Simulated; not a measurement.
Start from Ag2O (space group Pn-3m, No. 224; a = 4.707 Å).

The other end (x = 1) is Cd$_{2}$O (space group Pn-3m, No. 224; a hypothetical phase, not in the database extracts checked): 20.67 Å³/atom, gap zero; this end may not be an ambient phase.

The values are results of PBEsol (plane waves to 420 eV, PAW, spin-orbit coupling left out), not measurements.

For the base:

```
Property           Result
---------------  --------
Volume per atom  17.38 Å³
```

Now apply this change: Cd replaces 37.5 % of the Ag, ordered in a cell of 12 atoms (starting symmetry C2/m) and fully relaxed.

Starting cell:

```xyz
12
Lattice="-4.8158 -4.8158 0.0000 -4.8158 0.0000 -4.8158 0.0000 -4.8158 -4.8158" Properties=species:S:1:pos:R:3 pbc="T T T"
Cd    -3.6118    -3.6118    -6.0197
Ag    -3.6118    -3.6118    -1.2039
Ag    -3.6118    -6.0197    -3.6118
Cd    -3.6118    -1.2039    -3.6118
Ag    -6.0197    -6.0197    -6.0197
Ag    -1.2039    -1.2039    -1.2039
Cd    -6.0197    -3.6118    -3.6118
Ag    -1.2039    -3.6118    -3.6118
O      0.0000     0.0000     0.0000
O     -4.8158    -4.8158    -4.8158
O     -7.2237    -7.2237    -7.2237
O     -2.4079    -2.4079    -2.4079
```

What does the calculation give for the volume per atom and mean first-shell distances after the change?

The volume per atom rises by 0.617 Å³ to 17.99 Å³; the mean first-shell distances comes out as Ag–O 2.070 Å (end compound 2.038 Å), Cd–O 2.187 Å (end compound 2.160 Å).

Each cell is one ordered arrangement of few atoms, which overstates ordering effects compared with a random alloy. Stability against distortions was not tested. No Hubbard U is applied, and correlation can decide whether such a compound is a metal. All final runs are without spin polarisation. An odd electron count without spin: Cd3Ag5O4. A zero or small gap of Ag2O can be the functional's error rather than a property of the material.

The program is a quantum-chemistry and plane-wave code.
